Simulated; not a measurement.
Ti4AlN3 (P6₃/mmc, No. 194), treated with r²SCAN+rVV10 (plane waves, PAW).

Settings: plane-wave cutoff 560 eV, 24×24×4 k mesh (along the axes of the cell as run), Fermi–Dirac smearing 0.05 eV, no spin polarisation, scalar-relativistic PAW data made under PBE.

The cell is scaled about its equilibrium volume:

Shape and atoms are relaxed at each volume.

```
V (Å³/atom)  P (GPa)   c (Å)  a (Å)
-----------  -------  ------  -----
10.742          9.58  23.027  2.936
10.965          4.53  23.198  2.955
11.189         -0.01  23.368  2.974
11.413         -4.08  23.537  2.993
11.637         -7.74  23.707  3.011
```

Note: the run has no spin polarisation, so it can have missed a magnetic state; the bulk modulus comes from volumes at which shape and atoms were relaxed.
